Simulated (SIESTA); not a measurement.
Worked example: self-consistent single point of zinc-blende MgS (not the stable rock-salt phase; R3m because one atom is displaced, 2 atoms in the cell) in SIESTA.

Computed with LDA PW92, numerical atomic orbitals DZP, PseudoDojo LDA standard norm-conserving potentials (rewritten from UPF to PSML) (SIESTA).

The change in words: lattice scaled by 0.98; kgrid.MonkhorstPack: 8 8 8 → 7 7 7. Reference geometry:
```yaml
crystal:
  lattice:
    - [0.00000, 2.84729, 2.84729]
    - [2.84729, 0.00000, 2.84729]
    - [2.84729, 2.84729, 0.00000]
  atoms:
    - { symbol: Mg, position: [0.00507, 0.00507, 0.00507] }
    - { symbol: S, position: [0.75000, 0.75000, 0.75000] }
```

Reference input (self-consistent single point, DFT, LDA PW92, numerical atomic orbitals DZP, PseudoDojo LDA standard norm-conserving potentials (rewritten from UPF to PSML)): XC.functional = LDA; XC.authors = PW92; potentials = PseudoDojo LDA standard; PAO.BasisSize = DZP; PAO.EnergyShift = 0.005 Ry; MeshCutoff = 350 Ry; kgrid.MonkhorstPack = 8 8 8; OccupationFunction = FD; ElectronicTemperature = 10 K; MaxSCFIterations = 150; SCF.Mixer.Method = Pulay; SCF.Mixer.Weight = 0.1. This run's input differs from it in these lines:

```diff
@@ -12,5 +12,5 @@
 %block LatticeVectors
-     0.000000000    2.847286000    2.847286000
-     2.847286000    0.000000000    2.847286000
-     2.847286000    2.847286000    0.000000000
+     0.000000000    2.790340000    2.790340000
+     2.790340000    0.000000000    2.790340000
+     2.790340000    2.790340000    0.000000000
 %endblock LatticeVectors
@@ -18,4 +18,4 @@
 %block AtomicCoordinatesAndAtomicSpecies
-     0.028865785    0.028865785    0.028865785  1
-     4.270929000    4.270929000    4.270929000  2
+     0.028288467    0.028288467    0.028288467  1
+     4.185510000    4.185510000    4.185510000  2
 %endblock AtomicCoordinatesAndAtomicSpecies
@@ -28,5 +28,5 @@
 %block kgrid.MonkhorstPack
-    8   0   0  0.0
-    0   8   0  0.0
-    0   0   8  0.0
+    7   0   0  0.0
+    0   7   0  0.0
+    0   0   7  0.0
 %endblock kgrid.MonkhorstPack
```

Output, abridged:

```
        iscf     Eharris(eV)        E_KS(eV)     FreeEng(eV)     dDmax    Ef(eV) dHmax(eV)
   scf:    1    -1911.921553    -1915.261574    -1915.261574  1.645646 -6.138676  4.489992
   scf:    2    -1915.601049    -1915.436304    -1915.436304  0.026355 -6.277340  3.857448
   scf:    3    -1915.864834    -1915.744205    -1915.744205  0.126005 -2.887855  1.014312
   scf:    4    -1915.735410    -1915.744855    -1915.744855  0.048760 -3.295256  0.371762
   scf:    5    -1915.753765    -1915.751083    -1915.751083  0.019034 -3.313545  0.013206
   [... 2 lines left out ...]
   scf:    8    -1915.751095    -1915.751095    -1915.751095  0.000022 -3.314168  0.000218
   scf:    9    -1915.751095    -1915.751095    -1915.751095  0.000021 -3.314121  0.000133
   scf:   10    -1915.751095    -1915.751095    -1915.751095  0.000010 -3.314171  0.000001
   scf:   11    -1915.751095    -1915.751095    -1915.751095  0.000000 -3.314171  0.000000
SCF Convergence by DM+H criterion
max |DM_out - DM_in|         :     0.0000000334
max |H_out - H_in|      (eV) :     0.0000004776
SCF cycle converged after 11 iterations

Using DM_out to compute the final energy and forces

siesta: E_KS(eV) =            -1915.7511

siesta: E_KS - E_eggbox =     -1915.7511

siesta: Atomic forces (eV/Ang):
     1   -0.180085   -0.180085   -0.180085
     2    0.179496    0.179496    0.179496
   Tot   -0.000588   -0.000588   -0.000588
   Max    0.180085
   Res    0.179791    sqrt( Sum f_i^2 / 3N )
   Max    0.180085    constrained

Stress tensor Voigt[x,y,z,yz,xz,xy] (kbar):      -31.41      -31.41      -31.41        8.47        8.47        8.47
(Free)E + p*V (eV/cell)    -1914.8992
Target enthalpy (eV/cell)    -1915.7511

siesta: Program's energy decomposition (eV):
siesta: FreeEng =     -1915.751095

   [... lines left out ...]
siesta:    -0.019607    0.005289    0.005289
siesta:     0.005289   -0.019607    0.005289
siesta:     0.005289    0.005289   -0.019607

siesta: Cell volume =         43.451159 Ang**3

siesta: Pressure (static):
siesta:                Solid            Molecule  Units
siesta:           0.00021355          0.00002620  Ry/Bohr**3
siesta:           0.01960684          0.00240525  eV/Ang**3
siesta:          31.41362373          3.85362895  kBar
```

The run converged in 11 iterations. Against the reference run the free energy rises by 9.2 meV/atom, the pressure goes from -0.80 to 3.14 GPa, the largest force goes from 0.270 to 0.312 eV/Å and the gap on the mesh goes from 3.084 to 3.400 eV.

The starting cell comes from a database of computed structures (which also holds hypothetical and non-ambient phases and stackings), without a prior relaxation at this level. Its lattice was rescaled by up to half a per cent. One atom was moved a little off its site on purpose. For this run, on top of that: lattice scaled by 0.98. Values carry the incompleteness of an atom-centred basis. With a pressure of about 3 GPa the cell is away from its equilibrium volume at this level.
